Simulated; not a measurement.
Start of a relaxation of (PbS)15/(PbSe)5 rock salt (001) superlattice on PbSe:

```
CELL_PARAMETERS angstrom
      4.39734     0.00000     0.00000
      0.00000     4.39734     0.00000
      0.00000     0.00000    59.46624
ATOMIC_POSITIONS crystal
  Pb 0.00000 0.00000 0.00000
  S  0.50000 0.50000 0.00000
  Pb 0.50000 0.50000 0.04925
  S  0.00000 0.00000 0.04925
  Pb 0.00000 0.00000 0.09850
  S  0.50000 0.50000 0.09850
  Pb 0.50000 0.50000 0.14775
  S  0.00000 0.00000 0.14775
  Pb 0.00000 0.00000 0.19700
  S  0.50000 0.50000 0.19700
  Pb 0.50000 0.50000 0.24625
  S  0.00000 0.00000 0.24625
  Pb 0.00000 0.00000 0.29549
  S  0.50000 0.50000 0.29549
  Pb 0.50000 0.50000 0.34474
  S  0.00000 0.00000 0.34474
  Pb 0.00000 0.00000 0.39399
  S  0.50000 0.50000 0.39399
  Pb 0.50000 0.50000 0.44324
  S  0.00000 0.00000 0.44324
  Pb 0.00000 0.00000 0.49249
  S  0.50000 0.50000 0.49249
  Pb 0.50000 0.50000 0.54174
  S  0.00000 0.00000 0.54174
  Pb 0.00000 0.00000 0.59099
  S  0.50000 0.50000 0.59099
  Pb 0.50000 0.50000 0.64024
  S  0.00000 0.00000 0.64024
  Pb 0.00000 0.00000 0.68949
  S  0.50000 0.50000 0.68949
  Pb 0.50000 0.50000 0.74024
  Se 0.00000 0.00000 0.74024
  Pb 0.00000 0.00000 0.79249
  Se 0.50000 0.50000 0.79249
  Pb 0.50000 0.50000 0.84474
  Se 0.00000 0.00000 0.84474
  Pb 0.00000 0.00000 0.89700
  Se 0.50000 0.50000 0.89700
  Pb 0.50000 0.50000 0.94925
  Se 0.00000 0.00000 0.94925
```

These are PBE (plane waves to 420 eV, PAW) values and carry that method's errors. Spin–orbit coupling is left out. Its k-point mesh 7×7×1, Fermi–Dirac width 0.01 eV.

Held fixed: cell quantities a, b, angles; free forces relaxed under 0.02 eV/Å.

What does it relax into, and how much energy is released?

The energy falls by 0.101 eV, and the end has space group P4/mmm, which the start had and the run cannot lower.

```
CELL_PARAMETERS angstrom
      4.39734     0.00000     0.00000
      0.00000     4.39734     0.00000
      0.00000     0.00000    60.19715
ATOMIC_POSITIONS crystal
  Pb 0.00000 0.00000 0.99897
  S  0.50000 0.50000 0.99842
  Pb 0.50000 0.50000 0.04793
  S  0.00000 0.00000 0.04816
  Pb 0.00000 0.00000 0.09755
  S  0.50000 0.50000 0.09746
  Pb 0.50000 0.50000 0.14694
  S  0.00000 0.00000 0.14697
  Pb 0.00000 0.00000 0.19641
  S  0.50000 0.50000 0.19640
  Pb 0.50000 0.50000 0.24585
  S  0.00000 0.00000 0.24585
  Pb 0.00000 0.00000 0.29530
  S  0.50000 0.50000 0.29530
  Pb 0.50000 0.50000 0.34474
  S  0.00000 0.00000 0.34474
  Pb 0.00000 0.00000 0.39419
  S  0.50000 0.50000 0.39419
  Pb 0.50000 0.50000 0.44364
  S  0.00000 0.00000 0.44363
  Pb 0.00000 0.00000 0.49308
  S  0.50000 0.50000 0.49309
  Pb 0.50000 0.50000 0.54255
  S  0.00000 0.00000 0.54252
  Pb 0.00000 0.00000 0.59194
  S  0.50000 0.50000 0.59203
  Pb 0.50000 0.50000 0.64156
  S  0.00000 0.00000 0.64133
  Pb 0.00000 0.00000 0.69051
  S  0.50000 0.50000 0.69107
  Pb 0.50000 0.50000 0.74098
  Se 0.00000 0.00000 0.74163
  Pb 0.00000 0.00000 0.79322
  Se 0.50000 0.50000 0.79299
  Pb 0.50000 0.50000 0.84474
  Se 0.00000 0.00000 0.84474
  Pb 0.00000 0.00000 0.89627
  Se 0.50000 0.50000 0.89650
  Pb 0.50000 0.50000 0.94850
  Se 0.00000 0.00000 0.94786
```
